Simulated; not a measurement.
Consider the following.

```
C
1.0
    2.55705     0.00000     0.00000
    1.27853     2.21447     0.00000
    1.27853    -0.73816     2.05945
C
2
Cartesian
  0.00000   0.00000  -0.00047
  2.55705   0.00000   1.54505
```

No spin polarisation.

Computed with PBE, no spin-orbit coupling. Settings: 16×16×16 k-points, 0.05 eV Fermi–Dirac smearing.

Q: Estimate the gap character.

A: Indirect, Γ → F–Γ (26 % along).

Q: What mean in-plane stress (compression positive) does the calculation give?

A: -14.5 GPa.

Q: Predict the valence-band top at Γ (three highest levels, from the VBM).

A: 0.00, -0.02, -0.02 eV.

Q: What band gap does the calculation give?

A: 4.06 eV.

The cells carry an imposed strain or load. Whether these cells are dynamically stable was not tested. The cell was made from C in the diamond structure (space group Fd-3m, No. 227) by this change: biaxial strain +1.25 %, plane normal [111], relaxed out of plane.
